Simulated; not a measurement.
A structure of hcp Hf (1 0 0) on rutile SnO2 (1 0 0) (film strained to the substrate, started from cuts of the bulks and a machine-learned relaxation; slabs Sn6O10 and Hf8, which can lie off the formulas) off equilibrium:

```
CELL_PARAMETERS angstrom
      3.23842     0.00000    -0.01919
      3.23842     4.82742     0.05833
     -0.98364    -0.35344    25.03411
ATOMIC_POSITIONS crystal
  Sn 0.94019 0.07683 0.12181
  Sn 0.88954 0.48340 0.01082
  O  0.21052 0.29167 0.08811
  O  0.15225 0.84347 0.05032
  Sn 0.00437 0.07538 0.31497
  Sn 0.97225 0.57542 0.21760
  O  0.67045 0.36559 0.18379
  O  0.67459 0.85331 0.15293
  O  0.28224 0.28553 0.28063
  O  0.27240 0.78694 0.25169
  Sn 0.25583 0.97966 0.52334
  Sn 0.04013 0.57468 0.41116
  O  0.74676 0.35619 0.37900
  O  0.72450 0.86780 0.34960
  O  0.29832 0.33304 0.48185
  O  0.34361 0.78605 0.44603
  Hf 0.97550 0.99496 0.63282
  Hf 0.20752 0.49004 0.55567
  Hf 0.56179 0.99243 0.74479
  Hf 0.90660 0.49525 0.67402
  Hf 0.17290 0.98588 0.85703
  Hf 0.50574 0.49069 0.78676
  Hf 0.90222 0.98341 0.97557
  Hf 0.10208 0.48418 0.89950
```

Calculation: PBE (plane waves to 420 eV, PAW). Spin–orbit coupling is left out; the runs are not spin-polarised. Its k-point mesh 12×7×1, Fermi–Dirac width 0.05 eV.

What forces act on the atoms (eV/Å, in the order given), and what is the pressure?


| atom | Fx | Fy | Fz |
|---|---|---|---|
| Sn1 | -0.002 | -0.035 | 0.213 |
| Sn2 | 0.057 | -0.405 | 0.357 |
| O3 | -0.079 | 0.482 | -0.183 |
| O4 | -0.168 | -0.286 | -0.266 |
| Sn5 | 0.010 | -0.036 | -0.177 |
| Sn6 | 0.007 | -0.016 | 0.216 |
| O7 | -0.006 | -0.060 | -0.042 |
| O8 | -0.002 | 0.247 | 0.017 |
| O9 | 0.019 | -0.020 | -0.017 |
| O10 | -0.001 | -0.045 | 0.048 |
| Sn11 | -0.203 | -0.024 | -0.435 |
| Sn12 | -0.027 | 0.043 | -0.160 |
| O13 | -0.016 | 0.235 | 0.036 |
| O14 | 0.011 | -0.065 | -0.006 |
| O15 | 0.086 | -0.253 | 0.315 |
| O16 | -0.023 | 0.403 | 0.004 |
| Hf17 | -0.104 | 0.235 | -0.062 |
| Hf18 | -0.070 | -0.461 | 0.205 |
| Hf19 | -0.507 | -0.037 | 0.036 |
| Hf20 | 0.560 | -0.050 | 0.146 |
| Hf21 | -0.579 | 0.035 | -0.068 |
| Hf22 | 0.537 | -0.064 | -0.052 |
| Hf23 | 0.368 | -0.076 | -0.159 |
| Hf24 | 0.133 | 0.252 | 0.033 |

Pressure: 2.18 GPa.
